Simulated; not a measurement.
We consider CsCl-type CoGa, described by HSE06 (plane waves, PAW).

Numerical settings: plane-wave cutoff 520 eV, 12×12×12 k mesh, Fermi–Dirac smearing of a width set by the program, no spin polarisation, scalar-relativistic PAW data made under PBE.

Computed at the level's own relaxed cell.

Hill averages of the elastic tensor: K = 203.5 GPa, G = 103.0 GPa. Volume 11.447 Å³/atom, mean atomic mass 64.328 u.

Work out the density, the sound velocities of a polycrystal and the elastic Debye temperature, and Pugh's ratio at this level.

ρ = 1.66054 × 64.328/11.447 = 9.332 g/cm³. v_l = √[(K + 4G/3)/ρ] = 6.043 km/s and v_t = √(G/ρ) = 3.322 km/s. The mean follows from 3/v_m³ = 1/v_l³ + 2/v_t³: v_m = 3.703 km/s. Θ_D = (ħ/k_B) v_m (6π²/V)^(1/3) = 76.38 K Å s/km × 3.703 × 1.7295 Å⁻¹ = 489 K, counting all atoms of the cell. K/G = 1.98, to be set beside Pugh's rough bound of 1.75 between brittle and ductile metals.

Note: hybrids on metals are sensitive to the k mesh.
